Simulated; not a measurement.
Results of PBEsol (plane waves, PAW) for RuP2 (Pnnm, No. 58, 6 atoms in the cell; start mp-1413).

Settings: plane-wave cutoff 500 eV, 8×8×14 k mesh (along the axes of the cell as run), Fermi–Dirac smearing 0.05 eV, no spin polarisation, scalar-relativistic PAW data made under PBE.

Cell (relaxed at this level):

Space group Pnnm (No. 58); a = 5.1026 Å, b = 5.8685 Å, c = 2.8619 Å, α = β = γ = 90.00°

```json
[
 {"atom": "P", "site": "4g", "symmetry": "..m", "x": "0.1625", "y": "0.3718", "z": "0.0000"},
 {"atom": "Ru", "site": "2a", "symmetry": "..2/m", "x": "0.0000", "y": "0.0000", "z": "0.0000"}
]
```

Problem. Predict the band gap.

Solution. 
* **band gap**: 0.47 eV (on the SCF k mesh)

Note: the relaxation could not lower the start's symmetry, so the cell can be a saddle point above a distorted one.

Spin–orbit coupling is not included.

Static lattice: no zero-point or thermal effects.

It cost about 5 core-minutes (a rough figure) of CPU time.

A start named mp-… is a Materials Project structure, which need not be a measured phase.

The program is a quantum-chemistry and plane-wave code.
